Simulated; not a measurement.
# Point defect Li_B in zinc-blende BN

These are PBE, PAW (plane waves to 420 eV) values and carry that method's errors. A 2×2×2 supercell of 64 sites was used; the energies come from a 2×2×2 shifted sampling of its zone. Site at the start: the B site. Charged cells carry a point-charge image correction with potential alignment at far atoms. Dielectric constants: PBE linear response of the host. Host gap at this level: 4.46 eV. Finite-size and sampling errors can reach tenths of an eV here. Levels are measured in PBE's own, too narrow, gap. Spin–orbit coupling is left out. Each charge was run from one starting moment only. For the neutral defect, which has two holes, that was zero: a triplet, which may well lie lower, wasn't tried.

Formation energies E_f are given with the Fermi level at the valence-band maximum. Chemical conditions: B-rich (Δμ(B) = 0.00 eV, Δμ(Li) = -0.33 eV, bounded by LiB (P6_3/mmc); only phases computed here count, gases as isolated molecules at 0 K). Reference phases: B: alpha boron, Li: bcc Li.

```
charge         moment (μB)  largest move off a lattice site (Å)  image correction with alignment (eV)  E_f, B-rich (eV)
------  ------------------  -----------------------------------  ------------------------------------  ----------------
+1*                    1.0                                 0.21                                     –                 –
0†      not spin-polarised                                 0.20                                  0.00              6.77
−1†                    1.0                                 0.18                                  0.48                 –
−2      not spin-polarised                                 0.17                                  1.56              8.73
```

* At this level the carrier isn't localised at the defect: at charge +1 holes occupy the valence band. Such a state is shallow or no state of the defect, and this cell gives it no level.

† Not settled in this cell, so no level is given: charge 0: a level filled in part, carriers not clearly localised; charge −1: a level filled in part.

Flagged in the runs: a doubtful potential alignment.
